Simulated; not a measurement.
Base system: an 18-atom supercell of Ge2Sb2Te5 (space group P-3m1, No. 164; a = 4.223 Å, c = 16.871 Å) at its relaxed geometry.

Calculations: PBEsol (PAW; 420 eV plane waves; no spin-orbit coupling).

One neutral defect a cell, atoms relaxed at fixed cell.

One change was made to it. Results:

The pressure goes from zero to -1.5 GPa; the largest displacement of a host atom from its site in the perfect cell comes out as 0.29 Å; the gap of the supercell changes from 0.15 eV to zero; the total moment of the cell amounts to 0.0 μB.

### Question
Name the change that was made.
A. Ge vacancy
B. Te interstitial (started 2.79 Å from the nearest host atom)
C. Te on a Sb site (antisite)

### Answer
A, Ge vacancy. For comparison, the pressure in the other runs: Te on a Sb site (antisite) gives -0.4 GPa; Te interstitial (started 2.79 Å from the nearest host atom) gives 4.4 GPa.

The cell is small, so the values are those of an ordered compound at a high defect concentration; dilute-limit values will differ. The mesh was chosen for an insulator and is coarse for the gapless case. Spin-orbit coupling, missing from the scalar runs, can matter with Sb and Te. Seeded moments were not kept for Ge vacancy, Te on a Sb site (antisite) and Te interstitial (started 2.79 Å from the nearest host atom). A zero or small gap of Ge2Sb2Te5 can be the functional's error rather than a property of the material.
